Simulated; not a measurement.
For cubic perovskite BaLiF₃, PBEsol (plane waves, PAW) gives:

```
Item                       Value
------------------  ------------
lattice constant a       3.958 Å
bulk modulus            78.2 GPa
cohesive energy     5.10 eV/atom
band gap                 6.62 eV
```

### Question
What does HSE06 (PAW) give for the same quantities?

### Answer

- lattice constant a: 3.997 Å (grows by 1.0 %)
- bulk modulus: 73.7 GPa (drops by 5.8 %)
- cohesive energy: 4.77 eV/atom (drops by 0.33 eV/atom)
- band gap: 8.73 eV (rises by 2.11 eV)

Changes are worked out from the printed values.

Unless a cell is named, each level is at its own relaxed cell (PBEsol 12.41, HSE06 12.77 Å³/atom).

Levels without +SOC have no spin–orbit coupling; where heavier elements are present it shifts gaps, mostly down, and can invert bands. Density-functional gaps are differences of (generalised) Kohn–Sham levels.

Caveats: the relaxation could not lower the start's symmetry, so the cell can be a saddle point above a distorted one (PBEsol, HSE06). The program's density-functional and Hartree–Fock values are scalar-relativistic unless marked +SOC, with PAW data made under PBE.

The program is an electronic-structure code.
